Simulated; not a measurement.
For SiS2 (I-42d, No. 122, 6 atoms in the cell; start COD 1528804; the formula has other measured phases), LDA (PAW) gives:

| Item | Value |
|---|---|
| lattice parameter a | 5.372 Å |
| c axis length | 8.618 Å |
| bulk modulus | 28.5 GPa |
| cohesive energy | 5.01 eV/atom |

Task: What does r²SCAN (plane waves, PAW) give for the same quantities?

Result: 
- lattice constant a: 5.554 Å (increases by 3.4 %)
- lattice parameter c: 8.699 Å (goes up by 0.9 %)
- bulk modulus: 28.5 GPa (hardly moves)
- cohesive energy: 4.26 eV/atom (drops by 0.75 eV/atom)

Changes are worked out from the printed values.

Unless a cell is named, each level is at its own relaxed cell (LDA 20.72, r²SCAN 22.36 Å³/atom).

Caveats: the bulk modulus is −V dP/dV from two relaxed cells at ±2 % in volume (LDA, r²SCAN); the relaxation could not lower the start's symmetry, so the cell can be a saddle point above a distorted one (LDA, r²SCAN). The program's density-functional and Hartree–Fock values are scalar-relativistic unless marked +SOC, with PAW data made under PBE.
